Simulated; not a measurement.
CuI, pressure series

Base system: CuI in the wurtzite structure (space group P6_3mc, No. 186; a = 4.187 Å, c = 6.898 Å).

Cell and atoms are relaxed at each pressure.

Calculations: PBEsol, no SOC.

```tsv
case	band gap	lattice parameter a	c/a ratio
base	1.22 eV	4.187 Å	1.647
pressure −2 GPa	1.09 eV	4.255 Å	1.644
pressure −1 GPa	1.16 eV	4.219 Å	1.646
pressure 0.3 GPa	1.24 eV	4.178 Å	1.648
pressure 0.7 GPa	1.26 eV	4.167 Å	1.648
pressure 1.5 GPa	1.30 eV	4.145 Å	1.650
pressure 3 GPa	1.38 eV	4.109 Å	1.653
pressure 5 GPa	1.47 eV	4.065 Å	1.657
pressure 7.5 GPa	1.57 eV	4.019 Å	1.662
pressure 10 GPa	1.65 eV	3.977 Å	1.668
```

Spin-orbit coupling, missing from the scalar runs, can matter with I. Load acts through the strain it causes; cell and atoms are relaxed under it. No phonon test of stability was made. Tetrahedral semiconductors of this kind turn to denser phases somewhere between about 1 and 50 GPa; those were not computed, so compressed cells here can lie past the real transition. All final runs are without spin polarisation. This is not the structure that CuI has at room temperature and ambient pressure.
